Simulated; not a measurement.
# Br on the 1x1 (0001) surface of corundum (cut with top plane Al), one in a 1x1 cell, started at the site 'top Al'

Host crystal: corundum, with a band gap (PBE, scalar-relativistic without spin-orbit coupling).

Calculation: PBE (plane waves to 420 eV, PAW).

Model: 21-atom slab, 6.7 Å thick at the start under the adsorbate (thin: gaps and levels are the slab's own), 6x6x1 mesh, Fermi-Dirac 0.01 eV, dipole correction, 9 atoms held, the rest relaxed; start symmetry kept, larger cells not searched; spin-polarised, ending with about 1.0 μB a cell, a value that depends on the mesh; orders that need a larger cell were not tried, no spin-orbit, no U, no dispersion correction. The slab shows no gap over 0.04 eV on its mesh. At the end it is bonded to Al. In PBE it is, or lies within 0.03 eV of, the lowest of the starts that converged.

```
Property                                                                                                                                                          Result
--------------------------------------------------------------------------------------  --------------------------------------------------------------------------------
adsorption energy against ½ Br2(g)                                                                                                                             -0.013 eV
work function of the top face                                                                                                                                    7.46 eV
change of the step from the bottom to the top vacuum level, against the clean slab                                                                               1.16 eV
energy released by relaxation                                                                                                                                    0.81 eV
height of the binding atom over the mean of the host atoms within 0.3 Å of the top one                                                                           2.336 Å
nearest host atoms of the binding atom                                                                                            Al at 2.34 Å, O at 3.41 Å, O at 3.41 Å
largest move of a host atom                                                                                                                                       0.51 Å
caution                                                                                 the clean host was not checked against rearrangement in a larger or rattled cell
cost                                                                                                                                       around 8 core-minutes (rough)
```

A negative adsorption energy means that the adsorbate is more stable on the surface than in its reference.
